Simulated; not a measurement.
Results of HSE06 (PAW) for ZrCl₄ (P2/c, No. 13).

Run with plane-wave cutoff 500 eV, 4×4×4 k mesh, gaussian smearing 0.02 eV, scalar-relativistic PAW data made under PBE.

Cell (relaxed with r²SCAN):

```yaml
crystal:
  lattice:
    - [6.50733, 0.00000, 0.00063]
    - [0.00000, 7.60549, 0.00000]
    - [-1.99731, 0.00000, 5.96024]
  atoms:
    - { symbol: Zr, position: [0.00000, 0.83798, 0.75000] }
    - { symbol: Zr, position: [0.00000, 0.16202, 0.25000] }
    - { symbol: Cl, position: [0.75002, 0.35760, 0.02388] }
    - { symbol: Cl, position: [0.24998, 0.64240, 0.97612] }
    - { symbol: Cl, position: [0.24998, 0.35760, 0.47612] }
    - { symbol: Cl, position: [0.75002, 0.64240, 0.52388] }
    - { symbol: Cl, position: [0.22196, 0.89489, 0.49643] }
    - { symbol: Cl, position: [0.77804, 0.10511, 0.50357] }
    - { symbol: Cl, position: [0.77804, 0.89489, 0.00357] }
    - { symbol: Cl, position: [0.22196, 0.10511, 0.99643] }
```

**Question.** Predict the band gap.

**Answer.** 
- band gap = 4.94 eV (on the SCF k mesh)

Note: cell and atoms aren't relaxed at this level (largest force component 0.15 eV/Å); the cell has widely spaced layers and the level no dispersion term, so their spacing and the moduli can rest on weak binding.

Spin–orbit coupling is not included.

Static lattice: no zero-point or thermal effects.

The program is a code for electronic structure.
